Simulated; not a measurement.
Terminations of the (100) surface of germanium (Ge plane on top), measured from the surface '2x1 monohydride'. Atoms come from or go to: Cl: ½ Cl2(g), Ge: germanium, H: ½ H2(g), N: ½ N2(g), Sn: beta tin, Te: trigonal Te. ΔE is the energy of forming the row's surface from that one (negative: more stable at these reservoirs); the vacuum level's shift is aligned on the shared bottom. No zero-point or thermal terms. These are constructed structures in small cells; real faces may alloy, dewet or reconstruct in larger ones, and not all known structures of the face are among them. Slabs of about 11 Å, Fermi-Dirac smearing of 0.025 eV. Bottom of the slabs: dihydride, held. Relaxed from the named starts with such symmetry as they have, on meshes of like density; energies extrapolated to zero smearing; spin only where a row says so; no spin-orbit coupling, no U. Brackets mark spin-polarised runs, whose order is one that fits the cell. Where a second, spin-polarised start was run, the lower counts. A dash marks a value that is undefined for that row (no clear gap, or no work function of a gapped slab) or was not read reliably on its mesh.

Calculation: PBE (plane waves to 420 eV, PAW).

```
surface                                                              atoms added per 1x1  ΔE per 1x1 (eV)  shift of the vacuum level (eV)  work function (eV)
-------------------------------------------------------------------  -------------------  ---------------  ------------------------------  ------------------
top plane replaced by bridging Te, 1x1 [spin start, no net moment]    -1 Ge, -1 H, +1 Te              ___                            0.22                4.23
p(2x1) buckled dimers                                                               -1 H             0.50                            0.06                   –
2x1 dimers with Cl on every atom                                             +1 Cl, -1 H              ___                            1.54                   –
1x1 symmetric dihydride                                                             +1 H              ___                           -0.03                   –
p(2x2) alternately buckled dimers                                                   -1 H             0.46                            0.00                   –
2x1 dimers with NH2 on every atom (dimers held level by the mirror)           +1 H, +1 N            -0.51                           -1.21                   –
2x1 dimers with one H each [spin, 0.2 μB a cell]                                  -0.5 H             0.34                            0.10                4.60
top plane replaced by Sn dimers, 2x1                                  -1 Ge, -1 H, +1 Sn             0.37                           -0.24                3.99
```

Task: Complete the blanks.

Result: 
- top plane replaced by bridging Te, 1x1 [spin start, no net moment], ΔE per 1x1 (eV): -0.29
- 2x1 dimers with Cl on every atom, ΔE per 1x1 (eV): -1.41
- 1x1 symmetric dihydride, ΔE per 1x1 (eV): 0.20
